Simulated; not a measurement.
# Band gap of SnSe (model structure, from the zincblende type, F-43m, No. 216) at several levels of theory

No measured value is used here.

```
level (code)         value (eV)
-------------------  ----------
LDA               0.00
PBE+SOC           0.00
PBEsol+SOC        0.00
r²SCAN+SOC        0.00
HSE06              [?]
```

Task: What belongs in the gaps?

Result: 
- HSE06, value (eV): 0.17

Computed values are for a static lattice. Spin–orbit coupling is included only where a level's name says +SOC; with heavier elements it mostly lowers gaps and can invert bands. A gap of zero means that the bands touch or overlap; how far they overlap is not shown.  The HSE06 gap is the smallest found on an 8×8×8 k mesh (14×14×14 for the other levels). Band edges between mesh points can make the true gap smaller, and a hybrid on a coarse mesh can open a false one where PBE has none, so that this small gap is not certain. Values are at the PBEsol cell. Cutoffs and k meshes differ between the levels. The program's density-functional and Hartree–Fock values are scalar-relativistic unless marked +SOC, with PAW data made under PBE.

A model structure was made by putting elements into a prototype or built by hand; it is no filed structure, need not be a known phase, and can be a saddle point held by its symmetry.
